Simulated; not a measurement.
Input:

End structure of the (100) surface of tetragonal PbTiO3 in its 1x1 cell (cut with top plane O + Pb, bottom plane 2 O + Ti), relaxed from an ideal cut (the real face may reconstruct), with unlike faces, outermost plane spacing 1.92 Å in the ideal cut, from a spin-polarised start:

```yaml
crystal:
  lattice:
    - [3.83896, 0.00000, 0.00000]
    - [0.00000, 4.78096, 0.00000]
    - [0.00000, 0.00000, 29.50000]
  atoms:
    - { symbol: O, position: [0.00000, 0.62746, 0.26677] }
    - { symbol: O, position: [0.50000, 0.17086, 0.27907] }
    - { symbol: Ti, position: [0.50000, 0.53201, 0.27708] }
    - { symbol: O, position: [0.50000, 0.63842, 0.33693] }
    - { symbol: Pb, position: [0.00000, 0.98991, 0.33119] }
    - { symbol: O, position: [0.00000, 0.64167, 0.40191] }
    - { symbol: O, position: [0.50000, 0.17028, 0.40269] }
    - { symbol: Ti, position: [0.50000, 0.53347, 0.40378] }
    - { symbol: O, position: [0.50000, 0.64437, 0.46761] }
    - { symbol: Pb, position: [0.00000, 0.97514, 0.46603] }
    - { symbol: O, position: [0.00000, 0.64630, 0.53241] }
    - { symbol: O, position: [0.50000, 0.17018, 0.53294] }
    - { symbol: Ti, position: [0.50000, 0.53418, 0.53328] }
    - { symbol: O, position: [0.50000, 0.64530, 0.59765] }
    - { symbol: Pb, position: [0.00000, 0.97403, 0.59645] }
    - { symbol: O, position: [0.00000, 0.65221, 0.66228] }
    - { symbol: O, position: [0.50000, 0.16486, 0.66622] }
    - { symbol: Ti, position: [0.50000, 0.53273, 0.66446] }
    - { symbol: O, position: [0.50000, 0.65344, 0.72557] }
    - { symbol: Pb, position: [0.00000, 0.94318, 0.72556] }
```

Set-up: 20 atoms, O12Pb4Ti4, 13.4 Å thick at the start; mesh 7x6x1; 0.025 eV smearing; dipole correction on; all atoms relaxed; held to the start's symmetry, so lower structures may exist; spin-polarised from one start with parallel moments (other orders not tried), no spin-orbit, no U. The starting moment vanished.

**Question.** Predict the surface energy (mean of two unlike faces) from PBE.

**Answer.** 38 meV/Å²
